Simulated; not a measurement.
PtS2, response to strain

Consider PtS2 in the CdI2 type structure (space group P-3m1, No. 164; a = 3.560 Å, c = 4.382 Å; layered; relaxed with 0.1 eV smearing). Axes: x lies along a and z along c of the hexagonal cell.

Strains are applied to the cell and any free atomic positions relax; under biaxial strain the out-of-plane vector relaxes too.

All numbers come from plane-wave PAW DFT at the PBEsol-D3(BJ) level (unnamed code 420 eV), spin-orbit coupling left out. This level pulls the layers much closer together than in real PtS2 and makes the crystal a metal, where the real one is a semiconductor; the strains below are those of this collapsed state.

Candidates:
(a) biaxial strain +1.00 %, plane normal [001], relaxed out of plane
(b) biaxial strain +3.00 %, plane normal [001], relaxed out of plane
(c) biaxial strain +0.50 %, plane normal [001], relaxed out of plane

Task: Order them by out-of-plane strain, highest first.

Result: (c) biaxial strain +0.50 %, plane normal [001], relaxed out of plane (-0.55 %), (a) biaxial strain +1.00 %, plane normal [001], relaxed out of plane (-1.10 %), (b) biaxial strain +3.00 %, plane normal [001], relaxed out of plane (-3.17 %)

Stability against distortions was not tested. All final runs are without spin polarisation.
